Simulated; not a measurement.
**SiF₄ (I-43m, No. 217, 5 atoms in the cell): properties by level of theory**

```json
[
 {"level (code)": "revPBE", "lattice constant a (Å)": "6.441", "cohesive energy (eV/atom)": "4.76", "band gap (eV)": "(withheld)"},
 {"level (code)": "PBE-D3(BJ)", "lattice constant a (Å)": "5.524", "cohesive energy (eV/atom)": "(withheld)", "band gap (eV)": "(withheld)"},
 {"level (code)": "r²SCAN+rVV10", "lattice constant a (Å)": "5.242", "cohesive energy (eV/atom)": "5.07", "band gap (eV)": "(withheld)"}
]
```

Task: Some entries are withheld; supply them.

Result: 
- revPBE, band gap (eV): 8.01
- PBE-D3(BJ), cohesive energy (eV/atom): 5.04
- PBE-D3(BJ), band gap (eV): 7.80
- r²SCAN+rVV10, band gap (eV): 8.80

Computed values are for a static lattice.  revPBE, PBE-D3(BJ), r²SCAN+rVV10: the relaxation could not lower the start's symmetry, so the cell can be a saddle point above a distorted one. Each level is taken at its own relaxed cell. Cutoffs differ between the levels. The program's density-functional and Hartree–Fock values are scalar-relativistic unless marked +SOC, with PAW data made under PBE.

Caveats: the relaxation could not lower the start's symmetry, so the cell can be a saddle point above a distorted one (revPBE, PBE-D3(BJ), r²SCAN+rVV10). The program's density-functional and Hartree–Fock values are scalar-relativistic unless marked +SOC, with PAW data made under PBE.

Free atoms are spin-polarised, in the lowest state found; at levels without +SOC their spin–orbit coupling is left out.
